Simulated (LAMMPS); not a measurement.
LAMMPS 22 Jul 2025, classical MD, Vashishta (SiO.1990.vashishta): SiO2, 5184 atoms.

```json
{
  "task": "MD, nve",
  "potential": "Vashishta, SiO.1990.vashishta",
  "copies_of_the_repeat_unit": "6×6×6",
  "shape (slab and sphere leave vacuum in the box)": "bulk",
  "neighbor_skin": "2 Å",
  "neigh_modify": "every 1 delay 0 check yes",
  "newton": "on (default)",
  "atom_modify sort (bins of 2 Å where set)": "1000 (default)",
  "comm_style": "brick (default)",
  "box": "43.8 × 43.8 × 43.8 Å",
  "start": "generated ideal β-cristobalite lattice, warmed in an untimed run"
}
```

All runs start from one configuration, warmed at this fixed volume for 1000 steps under a thermostat at 900 K. The run at the shortest step has a mean temperature of 908 K and a mean pressure of -4.6 GPa.

Each run covers about 2.0 ps at constant energy (mean temperature 908 K at the shortest step); σ is the standard deviation over the printed steps. One run each, on a shared machine, so no times are given.

Steps tried: 0.5 fs, 1 fs, 2 fs, 2.5 fs, 4 fs, 5 fs, 8 fs, 10 fs, 16 fs, 20 fs, 32 fs.

**Question.** Up to which step does the ratio σ(E total)/σ(E kinetic) stay under 2 %, and what happens beyond?

**Answer.** 1 fs. The run fails or blows up at 5 fs, 8 fs, 10 fs, 16 fs, 20 fs, 32 fs.

```tsv
time step	σ(E total)/σ(E kinetic)	last minus first total energy (meV/atom)	mean temperature (K)
0.5 fs	0.0016	−0.0011	908
1 fs	0.0063	+0.0038	906
2 fs	0.027	+0.014	901
2.5 fs	0.047	+0.15	896
4 fs	0.47	+2.5	881
5 fs	stops: Lost atoms	—	—
8 fs	stops: Lost atoms	—	—
10 fs	stops: Lost atoms	—	—
16 fs	stops: Lost atoms	—	—
20 fs	stops: Lost atoms	—	—
32 fs	stops: Lost atoms	—	—
```

The bar is a choice.
